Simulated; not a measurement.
# Effect of biaxial strain −1.50 %, plane normal [001], relaxed out of plane on C

The reference is C in the diamond structure (space group Fd-3m, No. 227; a = 3.554 Å). Axes: x, y, z lie along the cube axes.

Modification: compressive biaxial strain of 1.50 % in the plane normal to [001], as in epitaxy on a mismatched substrate; the out-of-plane cell vector and the atoms relax.

All numbers come from DFT with PBEsol, PAW potentials and a 420 eV plane-wave cutoff, no spin-orbit coupling. Settings: 16×16×16 k-points, 0.05 eV Fermi–Dirac smearing.

```tsv
quantity	base	changed	shift
space group	Fd-3m (No. 227)	I4_1/amd (No. 141)	–
energy relative to the base (free energy F)	0 meV/atom	+9.5 meV/atom	+9.5 meV/atom
band gap	4.03 eV	3.84 eV	-0.19 eV
gap character	–	indirect, Γ → Γ–X (75 % along)	–
smallest direct gap	5.57 eV	5.47 eV	-0.10 eV
electron mass	1.6 mₑ along k, 0.29 mₑ across (off the special points)	1.6 mₑ along k, 0.29 mₑ across (off the special points)	–
valence-band top at Γ (three highest levels, from the VBM)	0.00, 0.00, 0.00 eV	0.00, 0.00, -0.30 eV	–
valley order (the lowest conduction-band minima on the path, energy above the VBM, named in the base's zone)	a point along ⟨100⟩, about 1.3 Å⁻¹ from Γ 4.03 eV	a point along [100], about 1.3 Å⁻¹ from Γ 3.84 eV; a point along [001], about 1.3 Å⁻¹ from Γ 4.30 eV	–
out-of-plane strain	–	+0.40 %	–
ratio −ε⊥/ε∥	–	0.26	–
mean in-plane stress (compression positive)	–	+18.6 GPa	–
```

Final structure (turned so that z lies along the plane normal):

```xyz
2
Lattice="2.4752 0.0000 0.0000 0.0000 2.4752 0.0000 1.2376 -1.2376 1.7839" Properties=species:S:1:pos:R:3 pbc="T T T"
C      0.0000     0.0000     0.0000
C      2.4752     1.2376     0.8920
```

Effective masses come from finite differences of ±0.01 Å⁻¹. Along k means along the line from Γ to the band edge. No phonon test of stability was made. k-point labels follow each cell's own Brillouin zone.
